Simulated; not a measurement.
Time series of an NVE run of LiCl (rock salt), cell Li32Cl32, begun in the crystal structure [in the run: it stayed crystalline; density 1.78 g/cm³, volume +16 % from the start crystal's]. These are PBE (plane waves, PAW) values and carry that method's errors. Free energies are counted from the first row's. On the run's last frame a denser k-mesh moved the forces by 0.003 eV/Å rms, the static pressure by -0.06 GPa and the free energy by -2 meV/atom, which is about how far such values are converged.

| t (fs) | F − F0 (eV) | E_kin (eV) | P (GPa) | gap at the supercell's Γ (eV) |
|---|---|---|---|---|
| 0.0 | 0.000 | 5.686 | -0.37 | 4.91 |
| 45.0 | 0.288 | 5.398 | -0.28 | 4.84 |
| 90.0 | 0.816 | 4.870 | 0.05 | 4.73 |
| 135.0 | 0.020 | 5.666 | -0.34 | 4.95 |
| 180.0 | 0.110 | 5.575 | -0.37 | 4.92 |
| 225.0 | 0.603 | 5.083 | 0.12 | 4.55 |
| 270.0 | -0.139 | 5.824 | 0.20 | 4.98 |
| 315.0 | 1.076 | 4.611 | 0.56 | 4.64 |
| 360.0 | 0.433 | 5.253 | 0.11 | 5.01 |
| 405.0 | 0.073 | 5.612 | -0.25 | 4.94 |
| 450.0 | 0.062 | 5.624 | -0.69 | 4.93 |
| 495.0 | 0.004 | 5.682 | -0.63 | 4.93 |
| 540.0 | 0.289 | 5.398 | -0.20 | 5.06 |
| 585.0 | 0.114 | 5.572 | -0.11 | 5.02 |
| 630.0 | 1.233 | 4.454 | 0.18 | 4.86 |
| 675.0 | 0.086 | 5.601 | -0.03 | 5.04 |
| 720.0 | 0.434 | 5.253 | 0.20 | 5.06 |
| 765.0 | 0.737 | 4.950 | -0.55 | 4.85 |
| 810.0 | 1.028 | 4.659 | 0.03 | 4.99 |
| 855.0 | 0.056 | 5.630 | -0.29 | 4.72 |
| 900.0 | 0.030 | 5.657 | -0.04 | 4.64 |
| 945.0 | 0.629 | 5.057 | 0.40 | 5.00 |
| 990.0 | 0.856 | 4.831 | 0.36 | 4.84 |
| 1035.0 | 0.729 | 4.958 | -0.01 | 4.94 |
| 1080.0 | -0.064 | 5.751 | -0.46 | 4.86 |
| 1125.0 | 0.530 | 5.157 | -0.10 | 4.88 |
| 1170.0 | 0.591 | 5.096 | 0.12 | 4.98 |
| 1215.0 | 0.733 | 4.954 | -0.19 | 4.67 |
| 1260.0 | 0.550 | 5.136 | 0.13 | 4.79 |
| 1305.0 | 0.426 | 5.261 | 0.14 | 4.81 |
| 1350.0 | 0.680 | 5.008 | 0.26 | 4.92 |
| 1395.0 | 0.419 | 5.267 | -0.24 | 4.92 |
| 1440.0 | 0.075 | 5.612 | -0.07 | 4.83 |
| 1485.0 | -0.069 | 5.755 | -0.31 | 5.04 |
| 1530.0 | 0.031 | 5.654 | 0.13 | 4.77 |
| 1575.0 | 0.221 | 5.466 | 0.21 | 4.75 |
| 1620.0 | 0.663 | 5.024 | 0.82 | 5.11 |
| 1665.0 | 0.474 | 5.213 | 0.18 | 5.05 |
| 1710.0 | -0.205 | 5.891 | 0.05 | 5.09 |
| 1755.0 | 0.038 | 5.649 | 0.28 | 5.08 |
| 1800.0 | 0.912 | 4.776 | 0.25 | 4.65 |
| 1845.0 | 0.711 | 4.976 | 0.02 | 4.91 |
| 1890.0 | -0.011 | 5.697 | -0.10 | 4.98 |
| 1935.0 | 1.335 | 4.353 | -0.14 | 4.79 |
| 1980.0 | 0.575 | 5.112 | -0.18 | 4.61 |
| 2025.0 | 0.143 | 5.545 | -0.37 | 4.96 |
| 2070.0 | 0.389 | 5.298 | 0.03 | 5.01 |
| 2115.0 | 1.196 | 4.491 | 0.35 | 4.84 |
| 2160.0 | 0.623 | 5.064 | 0.08 | 4.76 |
| 2205.0 | 0.681 | 5.006 | -0.25 | 4.68 |
| 2250.0 | 0.255 | 5.432 | -0.47 | 5.09 |
| 2295.0 | 0.895 | 4.792 | -0.33 | 4.99 |
| 2340.0 | 0.631 | 5.057 | -0.21 | 4.91 |
| 2385.0 | 0.351 | 5.337 | -0.23 | 5.08 |
| 2430.0 | 1.188 | 4.499 | -0.23 | 4.80 |
| 2475.0 | 0.041 | 5.646 | -0.36 | 4.91 |
| 2520.0 | 0.848 | 4.839 | -0.10 | 4.96 |
| 2565.0 | 0.080 | 5.606 | -0.10 | 4.88 |
| 2610.0 | 0.317 | 5.370 | 0.21 | 5.06 |
| 2655.0 | 1.525 | 4.163 | 0.42 | 4.78 |
| 2700.0 | 0.132 | 5.555 | -0.17 | 4.89 |
| 2745.0 | 0.264 | 5.422 | 0.15 | 5.06 |
| 2790.0 | -0.006 | 5.693 | -0.41 | 4.82 |
| 2835.0 | 0.129 | 5.557 | 0.00 | 5.05 |
| 2880.0 | 0.819 | 4.869 | 0.58 | 4.89 |
| 2925.0 | 0.614 | 5.073 | -0.01 | 4.70 |
| 2970.0 | 0.472 | 5.215 | -0.12 | 4.77 |
| 3015.0 | 0.660 | 5.028 | -0.43 | 4.79 |
| 3060.0 | 0.672 | 5.016 | 0.13 | 4.92 |

Estimate the mean temperature and pressure of the run and judge its energy conservation.

With 3N − 3 = 189 degrees of freedom, T = 2⟨E_kin⟩/((3N − 3)k_B) = 641 ± 4 K over all steps; mean pressure -0.04 ± 0.05 GPa; F + E_kin drifts by 0.00 meV/atom per ps, negligible against the mean kinetic energy of 82 meV/atom. The gap at the supercell's Γ point averages 4.87 eV.
